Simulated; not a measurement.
# PBE against r2SCAN: Ta, biaxial strain +0.61 %, plane normal [001], relaxed out of plane

Start from Ta in the bcc (W type) structure (space group Im-3m, No. 229; a = 3.3205 Å; relaxed with 0.1 eV smearing). Axes: x, y, z lie along the cube axes.

(Cell as relaxed with PBE.)

Levels (PAW): PBE (420 eV, spin-orbit coupling left out); r2SCAN (500 eV, no spin-orbit coupling).

Each level relaxes its own structure.

```json
[
 {"base": "volume per atom", "PBE": "18.30 Å³", "r2SCAN": "18.07 Å³"},
 {"base": "lattice parameter a", "PBE": "332.0 pm", "r2SCAN": "330.6 pm"},
 {"base": "band gap", "PBE": "zero", "r2SCAN": "zero"}
]
```

Now apply this change: tensile biaxial strain of 0.61 % in the plane normal to [001], as in epitaxy on a mismatched substrate; the out-of-plane cell vector and the atoms relax.

```csv
quantity,PBE,r2SCAN
shortest interatomic distance,288.0 pm,286.8 pm
mean in-plane stress (compression positive),-1.4 GPa,-1.4 GPa
out-of-plane strain,-0.74 %,-0.73 %
```

PBE's shortest interatomic distance lies 1.2 pm above r2SCAN's (0.4 %); the two agree on the in-plane stress. Neither level is exact; r2SCAN is the comparison here, not a measurement.

Stability against distortions was not tested. The final runs are not spin-polarised.
